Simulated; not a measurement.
The starting structures come from a database of crystals and need not be the phases stable at ambient conditions.

**Evanescent states of ZrO2 (P4_2/mnm, rutile, not sure to be the ambient phase, 6 atoms a cell, 12.9 Å³ an atom) along the normal of (110)**

The numbers are results of r2SCAN (plane waves, PAW), not measurements.

The gap is the functional's own, uncorrected, and κ follows it; spin-orbit coupling is left out.

Energies count from the valence-band top; κ is the least over a 10×6 mesh across the current.

| E (eV) | κ (1/Å) | where |
|---|---|---|
| 0.10 | 0.207 | Γ |
| 0.30 | 0.229 | Γ |
| 0.50 | 0.247 | Γ |
| 0.70 | 0.261 | Γ |
| 0.90 | 0.273 | Γ |
| 1.10 | (withheld) | Γ |
| 1.30 | (withheld) | Γ |
| 1.50 | (withheld) | Γ |
| 1.70 | (withheld) | Γ |
| 1.90 | (withheld) | Γ |
| 2.10 | (withheld) | Γ |
| 2.30 | (withheld) | Γ |
| 2.50 | (withheld) | Γ |
| 2.70 | (withheld) | Γ |
| 2.90 | (withheld) | Γ |
| 3.10 | (withheld) | Γ |
| 3.30 | 0.253 | Γ |
| 3.50 | 0.234 | Γ |
| 3.70 | 0.208 | Γ |
| 3.90 | 0.168 | Γ |
| 4.10 | 0.069 | off Γ |

Some entries are withheld; supply them.


- 1.10, κ (1/Å): 0.282
- 1.30, κ (1/Å): 0.289
- 1.50, κ (1/Å): 0.293
- 1.70, κ (1/Å): 0.296
- 1.90, κ (1/Å): 0.297
- 2.10, κ (1/Å): 0.297
- 2.30, κ (1/Å): 0.295
- 2.50, κ (1/Å): 0.292
- 2.70, κ (1/Å): 0.286
- 2.90, κ (1/Å): 0.278
- 3.10, κ (1/Å): 0.268
